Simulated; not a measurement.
A single helical Te chain, off equilibrium:

```xyz
3
Lattice="13.0000 0.0000 0.0000 0.0000 13.5000 0.0000 0.0000 0.0000 5.7000" Properties=species:S:1:pos:R:3 pbc="T T T"
Te     7.4000     6.7500     0.0000
Te     5.6000     7.7892     1.9000
Te     5.6000     5.7108     3.8000
```

Computed with PBE+D3(BJ) (plane waves to 420 eV, PAW). Mesh 1×1×54. No spin polarisation, so a magnetic state wasn't tested. Isolated but for its images some 11 Å away. An idealised model. Values not marked SOC lack spin–orbit coupling. Fermi–Dirac width 0.02 eV.

### Question
What forces act on the atoms (eV/Å, in the order given)?

### Answer
```
atom      Fx      Fy      Fz
----  ------  ------  ------
Te1   -0.818   0.000   0.000
Te2    0.409  -0.708  -0.001
Te3    0.409   0.708   0.001
```
